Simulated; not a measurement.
Input and output of a self-consistent single point for a (111) slab of PtAl2 (cut from a parent of space group no. 225; 9 atoms in the cell) (unnamed code).

Method: PBE (plane waves, PAW; the unnamed code).

```yaml
crystal:
  lattice:
    - [4.19154, 0.00000, 0.00000]
    - [2.09577, 3.62998, 0.00000]
    - [0.00000, 0.00000, 22.55599]
  atoms:
    - { symbol: Al, position: [0.66667, 0.66667, 0.31034] }
    - { symbol: Al, position: [0.33333, 0.33333, 0.38620] }
    - { symbol: Al, position: [0.00000, 0.00000, 0.46207] }
    - { symbol: Al, position: [0.66667, 0.66667, 0.53793] }
    - { symbol: Al, position: [0.33333, 0.33333, 0.61380] }
    - { symbol: Al, position: [0.00000, 0.00000, 0.68966] }
    - { symbol: Pt, position: [0.00000, 0.00000, 0.34827] }
    - { symbol: Pt, position: [0.33333, 0.33333, 0.50000] }
    - { symbol: Pt, position: [0.66667, 0.66667, 0.65173] }
```

Reference input (self-consistent single point, DFT, PBE, plane waves, default PAW files): basis.ecutwfc = 30.9 Ry; kpoints.mp_grid.grid = 8 8 1; hamiltonian.xc = pbe; hamiltonian.pseudopotentials = {kind: paw} (the program's default PAW files); scf.occupations.method = gaussian; scf.occupations.width = 0.0073 Ry. This run's input differs from it in these lines:

Unnamed-code input:
```diff
@@ -17,3 +17,3 @@
 basis:
-  ecutwfc: 30.9 Ry
+  ecutwfc: 26.1 Ry
 kpoints:
```

Output (repeated stretches shortened):

```
SCF iter   1: F=—  HF=-40799.588758 eV  |F-HF|=—  |Δ(HF+E_count)|=         —  Δρ=2.44e-3  dr2=3.87e-2  ethr=1.77e-3  ⟨swp⟩=10.3  Hψ=2235  notcnv=0
all-band conjugate gradients solve this SCF's bands
preconditioner: auto → LDOS
SCF iter   2: F=—  HF=-40799.591947 eV  |F-HF|=—  |Δ(HF+E_count)|=   3.19e-3  Δρ=1.44e-3  dr2=6.74e-3  ethr=5.38e-5  ⟨swp⟩=2.6  Hψ=965  notcnv=0  defer=28
   [... lines left out ...]
SCF iter   5: F=—  HF=-40799.591123 eV  |F-HF|=—  |Δ(HF+E_count)|=   2.25e-6  Δρ=2.77e-5  dr2=9.51e-6  ethr=2.37e-7  ⟨swp⟩=2.5  Hψ=653  notcnv=0  defer=28
SCF iter   6: F=—  HF=-40799.591601 eV  |F-HF|=—  |Δ(HF+E_count)|=   4.78e-4  Δρ=1.18e-5  dr2=1.24e-6  ethr=1.32e-8  ⟨swp⟩=2.0  Hψ=663  notcnv=0  defer=28
SCF iter   7: F=—  HF=-40799.591601 eV  |F-HF|=—  |Δ(HF+E_count)|=   1.79e-7  Δρ=4.12e-6  dr2=1.01e-7  ethr=1.72e-9  ⟨swp⟩=2.1  Hψ=621  notcnv=0  defer=28
SCF iter   8: F=-40799.591601 eV  HF=-40799.591601 eV  |F-HF|=5.82e-10  |Δ(HF+E_count)|=   7.45e-8  Δρ=1.20e-6  dr2=8.97e-9  ethr=1.39e-10  ⟨swp⟩=16.7  Hψ=2160  notcnv=0
SCF 1 converged in 8 iterations: F = -40799.591601 eV  dr2 = 8.97e-9
Free energy (F): -40799.591601 eV
Internal energy: -40799.558885 eV  (E = F + TS)
E sigma→0 (E₀):  -40799.575243 eV
Entropy (-TS):   -0.032716 eV (-3.635 meV/atom)
Fermi energy:    3.012886 eV
--- Forces (eV/Å), atoms counted from 1 ---
  atom   1  Al     0.00000000     0.00000000     0.60910104
  atom   2  Al    -0.00000000    -0.00000000    -0.22541995
  atom   3  Al     0.00000000     0.00000000    -0.05155402
  atom   4  Al     0.00000000    -0.00000000     0.05155402
  atom   5  Al     0.00000000     0.00000000     0.22541995
  atom   6  Al    -0.00000000     0.00000000    -0.60910104
  atom   7  Pt    -0.00000000    -0.00000000    -0.26866715
  atom   8  Pt     0.00000000     0.00000000     0.00000000
  atom   9  Pt     0.00000000     0.00000000     0.26866715
--- Stress (GPa, compression-positive) ---
       -0.608191      -0.000000       0.000000
       -0.000000      -0.608191      -0.000000
        0.000000      -0.000000      -0.992725
  P = ⅓ Tr σ = -0.7364 GPa (-7.364 kbar)
  The stress holds the Pulay correction. Without it, at fixed plane waves, as pw.x and ABINIT print it: P = -0.9796 GPa
```

The run converged in 8 iterations. Against the reference run the free energy rises by 5.4 meV/atom and the largest force moves little (0.613 to 0.609 eV/Å).

The starting cell has typed, rounded lattice constants, without a prior relaxation at this level. The slab is cut from that crystal, and its faces are unrelaxed. Its lattice was rescaled by up to half a per cent. Spin-orbit coupling is off. Spin polarisation is off. The cutoff lies below the one recommended for these files.
